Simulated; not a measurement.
## Several settings converged on a (001) slab of K4Br2O (cut from a parent of space group no. 139; 14 atoms in the cell)

```yaml
crystal:
  lattice:
    - [5.16823, 0.00000, 0.00000]
    - [0.00000, 5.16823, 0.00000]
    - [0.00000, 0.00000, 27.42638]
  atoms:
    - { symbol: K, position: [0.00000, 0.00000, 0.74477] }
    - { symbol: K, position: [0.50000, 0.50000, 0.25523] }
    - { symbol: K, position: [0.00000, 0.50000, 0.65115] }
    - { symbol: K, position: [0.50000, 0.00000, 0.65115] }
    - { symbol: Br, position: [0.00000, 0.00000, 0.26170] }
    - { symbol: Br, position: [0.50000, 0.50000, 0.73830] }
    - { symbol: O, position: [0.00000, 0.00000, 0.65115] }
    - { symbol: K, position: [0.50000, 0.50000, 0.44247] }
    - { symbol: K, position: [0.00000, 0.00000, 0.55753] }
    - { symbol: K, position: [0.50000, 0.00000, 0.34885] }
    - { symbol: K, position: [0.00000, 0.50000, 0.34885] }
    - { symbol: Br, position: [0.50000, 0.50000, 0.56400] }
    - { symbol: Br, position: [0.00000, 0.00000, 0.43600] }
    - { symbol: O, position: [0.50000, 0.50000, 0.34885] }
```

Base method: PBEsol, default PAW files made with PBE (plane waves).

Base settings: basis.ecutwfc = 30.9 Ry; kpoints.mp_grid.grid = 2 2 1; hamiltonian.xc = pbesol; hamiltonian.pseudopotentials = {kind: paw} (the program's default PAW files); scf.occupations.method = fermi_dirac; scf.occupations.width = 0.0037 Ry.

The count of work is k-points × plane waves × bands × iterations; it is no time. Core times come from one kind of shared machine, to one figure; runs under 30 s give none.

**The vacuum**

The mesh stays at the base's, so the ladder's end is converged at best in this setting alone.

Only quantities that move along the ladder and can be compared are tabulated; the gap is left out on so coarse a mesh.

| vacuum between outermost atoms (Å) | free energy less the last step's (meV/atom) | largest difference of a force vector from the last step's (eV/Å) | count of work / last |
|---|---|---|---|
| 3.0 | -25.25 | 0.120 | 0.33 |
| 4.0 | -12.73 | 0.168 | 0.40 |
| 5.0 | -3.77 | 0.054 | 0.42 |
| 6.0 | -1.07 | 0.016 | 0.39 |
| 7.0 | -0.32 | 0.004 | 0.47 |
| 8.0 | -0.10 | 0.001 | 0.49 |
| 10.0 | 0.00 | 0.000 | 0.54 |
| 12.0 | -0.01 | 0.000 | 0.59 |
| 14.0 | 0.00 | 0.000 | 0.63 |
| 17.0 | -0.02 | 0.000 | 0.70 |
| 20.0 | 0.00 | 0.000 | 0.77 |
| 25.0 | 0.00 | 0.000 | 0.89 |
| 30.0 | 0.00 | 0.000 | 1.0 |

Smallest vacuum between outermost atoms (Å) that holds the forces within 0.02 eV/Å of the last step, with all finer ones: 6.0, at 0.39 of the last step's count of work; the step before is off by 0.054 eV/Å.

Smallest vacuum between outermost atoms (Å) that holds the free energy within 0.5 meV/atom of the last step, with all finer ones: 7.0; the step before is off by 1.1 meV/atom.

**The k-point mesh**

Only quantities that move along the ladder and can be compared are tabulated.

| kpoints.mp_grid.grid | free energy less the last step's (meV/atom) | largest difference of a force vector from the last step's (eV/Å) | gap on the mesh (eV) | count of work / last | core time / last (rough) |
|---|---|---|---|---|---|
| 2 2 1 | 10.46 | 0.015 | 1.037 | 0.11 | – |
| 3 3 1 | 0.67 | 0.002 | 1.056 | 0.11 | – |
| 4 4 1 | 0.08 | 0.001 | 1.060 | 0.21 | – |
| 5 5 1 | 0.02 | 0.000 | 1.062 | 0.19 | – |
| 6 6 1 | 0.01 | 0.000 | 1.062 | 0.31 | 0.4 |
| 7 7 1 | 0.00 | 0.000 | 1.062 | 0.36 | 0.4 |
| 8 8 1 | 0.00 | 0.000 | 1.062 | 0.54 | 0.5 |
| 9 9 1 | 0.00 | 0.000 | 1.062 | 0.54 | 0.5 |
| 10 10 1 | 0.00 | 0.000 | 1.062 | 0.75 | 0.7 |
| 12 12 1 | 0.00 | 0.000 | 1.062 | 1.0 | 1 |

Coarsest kpoints.mp_grid.grid that holds the forces within 0.01 eV/Å of the last step, with all finer ones: 3 3 1, at 0.11 of the last step's count of work; the step before is off by 0.015 eV/Å.

Coarsest kpoints.mp_grid.grid that holds the free energy within 1 meV/atom of the last step, with all finer ones: 3 3 1, at 0.11 of the last step's count of work; the step before is off by 10 meV/atom.

**The plane-wave cutoff**

The mesh stays at the base's, so the ladder's end is converged at best in this setting alone.

Only quantities that move along the ladder and can be compared are tabulated; the gap is left out on so coarse a mesh.

```tsv
basis.ecutwfc	free energy less the last step's (meV/atom)	largest difference of a force vector from the last step's (eV/Å)	count of work / last
15.4 Ry	1305.73	0.185	0.14
18.4 Ry	384.93	0.033	0.16
21.7 Ry	93.09	0.017	0.21
26.1 Ry	13.09	0.001	0.27
30.9 Ry	1.26	0.000	0.36
37.1 Ry	0.18	0.000	0.47
46.3 Ry	0.07	0.000	0.65
61.7 Ry	0.00	0.000	1.0
```

Coarsest basis.ecutwfc that holds the free energy within 0.5 meV/atom of the last step, with all finer ones: 37.1 Ry; the step before is off by 1.3 meV/atom.

Coarsest basis.ecutwfc that holds the forces within 0.02 eV/Å of the last step, with all finer ones: 21.7 Ry, at 0.21 of the last step's count of work; the step before is off by 0.033 eV/Å.

On the base run: the starting cell comes from a database of computed structures (which also holds hypothetical and non-ambient phases and stackings), without a prior relaxation at this level. The slab is cut from that crystal, and its faces are unrelaxed. Its lattice was rescaled by up to half a per cent. Spin polarisation is off, though cut faces can carry moments; a gap of a slab can lie between surface states.

Left out of this page: 1 run of the series outside the window shown, repeating another row's setting, or not comparable.

Keys are those of the program.
